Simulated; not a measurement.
```xyz
144
Lattice="26.245 0.000 0.000 13.852 12.372 0.000 0.000 0.000 2.525" Properties=species:S:1:pos:R:3 pbc="T T T"
C      2.328    -0.101     1.309
C      2.256     1.443     1.288
C      3.697     1.951     1.280
C     29.911     3.491     1.256
C      0.130    -0.104     0.054
C     26.302     1.443     0.032
C     27.754     1.961     0.020
C     27.721     3.511    -0.003
C     29.182     4.013    -0.014
C     29.192     5.557    -0.042
C     26.981     4.032     1.255
C     26.984     5.589     1.229
C      6.655    -0.093     1.324
C      6.595     1.440     1.291
C      8.014     1.972     1.283
C      7.994     3.481     1.257
C      4.503    -0.106     0.049
C      4.435     1.434     0.025
C      5.863     1.946     0.020
C      5.835     3.475    -0.007
C      7.270     3.978    -0.014
C      7.271     5.488    -0.039
C      5.112     3.991     1.247
C     31.366     5.524     1.220
C     10.871     0.036     1.200
C     10.881     1.518     1.222
C     12.321     1.987     1.223
C     12.322     3.497     1.249
C      8.771    -0.025     0.073
C      8.737     1.484     0.027
C     10.165     2.002    -0.024
C     10.156     3.495    -0.019
C     11.598     3.994    -0.006
C     11.578     5.503     0.020
C      9.436     3.980     1.244
C      9.427     5.473     1.239
C     10.855     5.991     1.290
C     10.821     7.500     1.335
C     12.201     8.072     1.338
C     12.026     9.628     1.414
C      8.711     5.957    -0.041
C      8.721     7.439    -0.063
C     10.105     7.980     0.090
C     36.113     9.473     0.342
C     12.705    10.167     0.124
C     38.781    11.726     0.071
C     36.757    10.087     1.514
C     36.526    11.639     1.342
C     15.112    -0.118     1.179
C     15.178     1.424     1.211
C     16.645     1.919     1.221
C     16.655     3.463     1.249
C     12.975    -0.063    -0.088
C     13.024     1.465    -0.052
C     14.471     1.951    -0.043
C     14.480     3.484    -0.015
C     15.926     3.984    -0.007
C     15.895     5.524     0.018
C     13.757     4.001     1.256
C     13.729     5.529     1.282
C     15.157     6.042     1.288
C     15.089     7.581     1.312
C     16.512     8.098     1.314
C     16.377     9.662     1.331
C     12.997     6.035     0.029
C     12.937     7.568     0.061
C     14.345     8.098     0.059
C     14.200     9.660     0.088
C     17.067    10.185     0.069
C     16.931    11.750     0.052
C     14.887    10.187     1.341
C     14.745    11.751     1.320
C     19.547    -0.199     1.181
C     19.588     1.358     1.223
C     21.085     1.862     1.269
C     21.075     3.443     1.277
C     17.302    -0.149    -0.082
C     17.365     1.394    -0.049
C     18.854     1.886    -0.034
C     18.856     3.443    -0.008
C     20.327     3.959     0.013
C     20.293     5.522     0.028
C     18.116     3.964     1.260
C     18.083     5.514     1.283
C     19.535     6.033     1.295
C     19.463     7.579     1.317
C     20.908     8.121     1.333
C     20.739     9.680     1.386
C     17.336     6.032     0.025
C     17.264     7.576     0.047
C     18.699     8.096     0.057
C     18.557     9.660     0.078
C     21.417    10.219     0.152
C     21.243    11.776     0.075
C     19.244    10.187     1.350
C     19.099    11.749     1.321
C     24.146    -0.146     1.323
C     24.080     1.405     1.299
C     25.544     1.953     1.291
C     25.511     3.516     1.276
C     21.864    -0.253     0.029
C     21.834     1.338     0.020
C     23.318     1.904     0.029
C     23.291     3.481     0.022
C     24.763     4.032     0.014
C     24.752     5.613     0.006
C     22.546     3.994     1.285
C     22.520     5.571     1.291
C     24.004     6.137     1.283
C     23.973     7.728     1.292
C     25.571     8.224     1.171
C     25.792     9.768     1.011
C     21.758     6.070     0.036
C     21.691     7.621     0.060
C     23.163     8.208     0.079
C     22.932     9.760     0.251
C     25.148    10.380    -0.340
C     25.388    11.869    -0.113
C     23.577    10.375     1.605
C     23.339    11.868     1.352
C     28.472     6.081     1.214
C     28.535     7.624     1.181
C     30.034     8.119     1.174
C     30.186     9.661     1.142
C     26.249     6.117    -0.039
C     26.291     7.674    -0.081
C     27.832     8.154    -0.090
C     27.998     9.691    -0.140
C     29.503    10.187    -0.121
C     29.655    11.728    -0.089
C     27.320    10.224     1.099
C     27.493    11.767     1.163
C      6.568     6.010     1.211
C     32.863     7.539     1.174
C     34.301     7.978     1.150
C     34.541     9.467     0.923
C     30.660     6.051    -0.052
C     30.725     7.594    -0.083
C     32.196     8.080    -0.100
C     32.370     9.623    -0.164
C     33.898    10.079    -0.252
C     34.118    11.623    -0.092
C     31.691    10.156     1.122
C     31.858    11.694     1.173
```

Relaxed with PBE run with an electronic-structure code.

Task: Which line defects does this cell hold, and where do they run?

Result: C (diamond structure), 90 degree partial dipole on the glide set: two lines along the third cell vector, Burgers vector (-1.46, 0.00, 0.00) Å and its opposite, glide plane {111}, near (x, y) = (24, 9) Å and (35, 11) Å.
